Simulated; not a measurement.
A computed series for Hf: response to strain

The reference is Hf in the hcp (Mg type) structure (space group P6_3/mmc, No. 194; a = 3.1174 Å, c = 4.9501 Å; relaxed with 0.1 eV smearing). Axes: x lies along a and z along c of the hexagonal cell.

Strains are applied to the cell and any free atomic positions relax.

Method: plane-wave PAW DFT at the LDA level (unnamed code 420 eV), no spin-orbit coupling.

Candidates:
(a) uniaxial strain ε_zz = +0.50 %
(b) uniaxial strain ε_zz = −2.50 %
(c) uniaxial strain ε_zz = −2.00 %
(d) uniaxial strain ε_zz = +1.50 %

Notes on the quantities. energy relative to the base: free energy F.

**Question.** Order them by energy relative to the base, highest first.

**Answer.** (b) uniaxial strain ε_zz = −2.50 % (+9.2 meV/atom), (c) uniaxial strain ε_zz = −2.00 % (+5.8 meV/atom), (d) uniaxial strain ε_zz = +1.50 % (+3.0 meV/atom), (a) uniaxial strain ε_zz = +0.50 % (+0.3 meV/atom)

Stability against distortions was not tested. All final runs are without spin polarisation.
